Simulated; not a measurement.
Data:

```
InSe
1.0
    1.86603     1.07735     7.64939
   -1.86603     1.07735     7.64939
    0.00000    -2.15470     7.64939
In Se
2 2
Cartesian
  0.00000   0.00000   2.60574
  0.00000   0.00000  -0.02454
  0.00000   0.00000  13.90755
  0.00000   0.00000  19.25762
```

All values below come from PBEsol+D3BJ with spin-orbit coupling, rigid bands (plane waves, PAW). Condition of this run: hydrostatic pressure 10 GPa (the target of the relaxation). Cell: cell and atoms relaxed with PBEsol+d3bj, then loaded as said.

Q: Predict the electron conductivity mass (n e² τ/σ) at 300 K, by direction if it differs.

A: 0.30 (x), 0.30 (y), 0.195 (z) mₑ.

Q: What conductivity effective mass do dilute holes have at 300 K?

A: 0.80 (x), 0.80 (y), 0.180 (z) mₑ.

Q: And the band gap?

A: 0.53 eV at this level; semilocal functionals usually fall short of the measured gap.

Rigid bands, one relaxation time for all states, no polarons. Geometry: cell and atoms relaxed with PBEsol+D3(BJ).

PBEsol with a dispersion correction tends to overbind, so the cell can be several per cent short, in bad cases over ten, which usually narrows a gap: InSe under load (space group R3m).
